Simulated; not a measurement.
Take Nb2O5 (space group C2/m, No. 12; a cell from a computed database, its experimental status unchecked) as the base.

```
CELL_PARAMETERS angstrom
      6.43355    -1.91016     0.00000
      6.43355     1.91016     0.00000
     -0.04603     0.00000     3.95977
ATOMIC_POSITIONS crystal
  Nb 0.85338 0.85338 0.93715
  Nb 0.14662 0.14662 0.06285
  O  0.85112 0.85112 0.48679
  O  0.14888 0.14888 0.51321
  O  0.00000 0.00000 0.00000
  O  0.68484 0.68484 0.00380
  O  0.31516 0.31516 0.99620
```

Cartesian axes are those of the cell as printed.

The values are results of PBEsol, PAW, 420 eV (scalar-relativistic without spin-orbit coupling), earlier PAW set, not measurements.

Strains are applied to the cell and any free atomic positions relax.

One change was made to it. Results:

The band gap falls by 0.163 eV to 2.02 eV; the energy increases by 3.9 meV/atom; the smallest direct gap falls by 0.15 eV (2.91 eV → 2.76 eV).

Q: Name the change that was made.
(A) isotropic strain −1.30 %
(B) uniaxial strain ε_zz = −1.79 %
(C) isotropic strain −0.55 %
(D) isotropic strain −0.98 %

A: B, uniaxial strain ε_zz = −1.79 %. For comparison, the band gap in the other runs: isotropic strain −0.98 % gives 2.16 eV; isotropic strain −1.30 % gives 2.16 eV; isotropic strain −0.55 % gives 2.17 eV.

No phonon test of stability was made.
